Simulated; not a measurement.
Functionals compared on F on the 1x1 (001) surface of tetragonal WSi2 (cut with top plane Si), one in a 2x2 cell, started at the site 'top Si', in the program (plane waves, PAW). The structure was relaxed with PBE; the other rows are single points on it, each with its references at the same level. Cutoff 420 eV (500 eV for r2SCAN).

Model: 25-atom slab, 6.4 Å thick at the start under the adsorbate (thin: gaps and levels are the slab's own), 5x5x1 mesh, Fermi-Dirac 0.1 eV, dipole correction, 12 atoms held, the rest relaxed; held to the start's symmetry, so lower structures may exist; no spin, no spin-orbit, no U, no dispersion correction. At the end it is bonded to Si. In PBE it is, or lies within 0.03 eV of, the lowest of the starts that converged. These notes are the PBE run's. Adsorption energies are against ½ F2(g). A negative adsorption energy means that the adsorbate is more stable on the surface than in its reference.

```csv
functional,adsorption energy (eV),work function of the top face (eV),change of the work function (eV),rough cost of the single point
PBE,-4.35,5.04,0.56,–
RPBE,-4.23,4.96,0.55,about 90 core-seconds (a rough figure)
r2SCAN,-4.59,5.14,0.55,about 2.7 core-minutes (a rough figure)
```

The program is a code for electronic structure.
